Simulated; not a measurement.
## NbH2, response to strain and stress

The reference is NbH2 in the CdI2 type structure (space group P-3m1, No. 164; a = 3.006 Å, c = 3.299 Å; relaxed with 0.1 eV smearing). Axes: x lies along a and z along c of the hexagonal cell.

Atoms relax in every strained cell; under biaxial strain the out-of-plane vector relaxes, under stress the whole cell.

All numbers come from an electronic-structure code, PBE-D3(BJ), PAW, cutoff 420 eV, scalar-relativistic without spin-orbit coupling.

| variant | pressure | space group | volume per atom |
|---|---|---|---|
| base | 0.0 GPa | P-3m1 (No. 164) | 8.60 Å³ |
| biaxial strain −4.91 %, plane normal [001] | 10.9 GPa | P-3m1 (No. 164) | 8.13 Å³ |
| biaxial strain −2.77 %, plane normal [001] | … | P-3m1 (No. 164) | 8.33 Å³ |
| biaxial strain −1.08 %, plane normal [001] | 2.0 GPa | P-3m1 (No. 164) | 8.50 Å³ |
| biaxial strain −0.92 %, plane normal [001] | … | P-3m1 (No. 164) | 8.51 Å³ |
| biaxial strain +0.61 %, plane normal [001] | -1.0 GPa | P-3m1 (No. 164) | … |
| uniaxial strain ε_xx = −1.23 % | 1.6 GPa | … | 8.50 Å³ |
| 0.5 GPa uniaxial tension along z | – | P-3m1 (No. 164) | 8.63 Å³ |
| tensor shear ε_yz = +3.03 % | -0.1 GPa | C2/m (No. 12) | 8.59 Å³ |
| tensor shear ε_xy = +2.31 % | 0.0 GPa | P-1 (No. 2) | 8.60 Å³ |

**Question.** What belongs in the blanks?

**Answer.** 
- biaxial strain −2.77 %, plane normal [001], pressure: 5.7 GPa
- biaxial strain −0.92 %, plane normal [001], pressure: 1.7 GPa
- biaxial strain +0.61 %, plane normal [001], volume per atom: 8.66 Å³
- uniaxial strain ε_xx = −1.23 %, space group: C2/m (No. 12)

Only the symmetry that the load breaks is released, and stability is untested. The cell may lie outside the range where this phase exists. Under tensor shear ε_yz = +3.03 % the cell ends below the base's energy or with stress of the wrong sign: the atoms slid into a distortion or the cell is elastically unstable, so the base is not a stable minimum at this level. The base is a generated model structure; NbH2 need not exist in this form.
